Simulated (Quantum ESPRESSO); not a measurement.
Variants of one calculation on Sn4P3O12 (P6_3, 38 atoms in the cell)

Space group P6₃ (No. 173); a = 9.712 Å, b = 9.712 Å, c = 6.957 Å, α = 90.00°, β = 90.00°, γ = 120.00°

```json
[
 {"atom": "Sn", "site": "6c", "symmetry": "1", "x": "0.0201", "y": "0.2582", "z": "0.2450"},
 {"atom": "Sn", "site": "2b", "symmetry": "3..", "x": "0.6667", "y": "0.3333", "z": "0.4366"},
 {"atom": "P", "site": "6c", "symmetry": "1", "x": "0.0221", "y": "0.6139", "z": "0.2561"},
 {"atom": "O", "site": "6c", "symmetry": "1", "x": "0.2763", "y": "0.3604", "z": "0.0739"},
 {"atom": "O", "site": "6c", "symmetry": "1", "x": "0.0992", "y": "0.5073", "z": "0.2524"},
 {"atom": "O", "site": "6c", "symmetry": "1", "x": "0.4896", "y": "0.3266", "z": "0.2531"},
 {"atom": "O", "site": "6c", "symmetry": "1", "x": "0.2691", "y": "0.3458", "z": "0.4285"}
]
```

Base run A: Quantum ESPRESSO with PBEsol, GBRV 1.5 ultrasoft (PBESOL) pseudopotentials, self-consistent single point.

Its settings: ecutwfc = 40 Ry; ecutrho = 200 Ry; occupations = smearing; smearing = gaussian; degauss = 0.0073499 Ry; potentials = {Sn: sn_pbesol_v1.4.uspp.F.UPF, P: p_pbesol_v1.5.uspp.F.UPF, O: o_pbesol_v1.2.uspp.F.UPF}; K_POINTS = automatic 2 2 2 0 0 0; conv_thr = 1e-11 Ry.

The starting cell comes from a database of computed structures (which also holds hypothetical and non-ambient phases and stackings), without a prior relaxation at this level. In the base run, with a pressure of about -3 GPa the cell is away from its equilibrium volume at this level. The run gives no clean gap (levels at the Fermi energy touch, overlap or are partly filled at this smearing), which alone does not show that the compound is a metal. Without a gap this mesh is coarse (it stands for a supercell whose shortest vector is 14 Å).

ΔF is the free energy per atom less that of run A. 

Run A gave: pressure (GPa) -3.10; largest force (eV/Å) 0.419.

Runs:
- B: degauss: 0.0073499 Ry → 0.000146997 Ry
- C: nbnd: default → 175
- D: lattice scaled by 1.03
- E: ecutrho: 200 Ry → 80 Ry
- F: conv_thr: 1e-11 Ry → 7.3e-14 Ry

Q: What does run D change against A?

A: The free energy rises by 67.7 meV/atom, the pressure goes from -3.10 to -11.91 GPa and the largest force goes from 0.419 to 1.525 eV/Å.

Q: What does run E change against A?

A: The free energy goes down by 168 meV/atom, the pressure goes from -3.10 to 6.29 GPa and the largest force goes from 0.419 to 0.719 eV/Å.

```tsv
run	ΔF (meV/atom)	pressure (GPa)	largest force (eV/Å)
A	0.00	-3.10	0.419
B	1.62	-3.10	0.440
C	0.00	-3.10	0.419
D	67.7	-11.91	1.525
E	-167.6	6.29	0.719
F	0.00	-3.10	0.419
```
